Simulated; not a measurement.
**NbN: response to strain and stress**

The parent structure is NbN in the rock salt structure (space group Fm-3m, No. 225; relaxed with 0.1 eV smearing).

```
NbN
1.0
    0.00000     2.20594     2.20594
    2.20594     0.00000     2.20594
    2.20594     2.20594     0.00000
N Nb
1 1
Direct
  0.00000   0.00000   0.00000
  0.50000   0.50000   0.50000
```

Cartesian axes are those of the cell as printed.

Atoms relax in every strained cell; under biaxial strain the out-of-plane vector relaxes, under stress the whole cell.

The values are results of r2SCAN (PAW, no SOC), not measurements.

Candidates:
(a) uniaxial strain ε_zz = +3.30 %
(b) biaxial strain −2.39 %, plane normal [001]
(c) uniaxial strain ε_yy = +1.13 %
(d) uniaxial strain ε_xx = −2.21 %

Notes on the quantities. energy relative to the base: free energy F.

Problem. Order them by energy relative to the base, lowest first.

Solution. (c) uniaxial strain ε_yy = +1.13 % (+2.8 meV/atom), (d) uniaxial strain ε_xx = −2.21 % (+12 meV/atom), (a) uniaxial strain ε_zz = +3.30 % (+22 meV/atom), (b) biaxial strain −2.39 %, plane normal [001] (+32 meV/atom)

Relaxations can't break the symmetry they start with, and stability was not tested.
